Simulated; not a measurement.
Step by step: energy of configuration A over configuration B

Subject: the energy of configuration A over configuration B. The value is E(A) − E(B).

A: a supercell of 72 sites of AlN (wurtzite, P6₃mc) with O off the lattice sites (1 N at 1.48 Å and 2 Al at 1.75–1.84 Å); spin state with PBE: run without spin.

B: a supercell of 72 sites of AlN (wurtzite, P6₃mc) with O off the lattice sites (3 Al at 1.86 Å); partly filled levels (a metallic host or states in the gap) with PBE; spin state with PBE: net moment 2.0 μB a cell.

The program with PAW potentials; structures come from PBE relaxations, nuclei static, no net charge. The program runs with its default PAW set. Other levels take these structures. The lattices are those relaxed with PBE, so at other levels the solids can be strained, which adds to the spread. Larger cells are relaxed from a start prepared with the learned potential CHGNet, on a coarser mesh till forces fall under 0.03 eV/Å, which some starts already meet. A dispersion term (D3(BJ), or D4 for r2SCAN) was computed beside these levels and is taken off wherever the name lacks it. No search over spin orders was made beyond those shown. Cell A has symmetry Cm within 0.02 Å and got no random move, so less symmetric positions, which may lie lower, weren't tried. Cell B was relaxed in space group P3m1, which holds O on a threefold axis, so B may be a saddle point rather than a minimum, and a less symmetric site near it may lie lower.

Total energies of the cells in eV, at zero smearing width. They compare only within one column; the weights balance every element.

| cell | atoms | weight | r2SCAN | RPBE |
|---|---|---|---|---|
| A: AlN:O_i | 73 | +1 | -33990.02516 | -33995.59091 |
| B: AlN:O_i | 73 | −1 | -33987.33512 | -33993.14754 |

r2SCAN: (-33990.02516) − (-33987.33512) = -2.690 eV.

RPBE: (-33995.59091) − (-33993.14754) = -2.443 eV.

What follows from the r2SCAN value: If B is a true minimum, with equal degeneracies and no entropy terms, the ratio of A to B in equilibrium is exp(−ΔE/k_BT) with ΔE = -2.690 eV: 1.5×10^45 at 300 K and 3.6×10^13 at 1000 K.
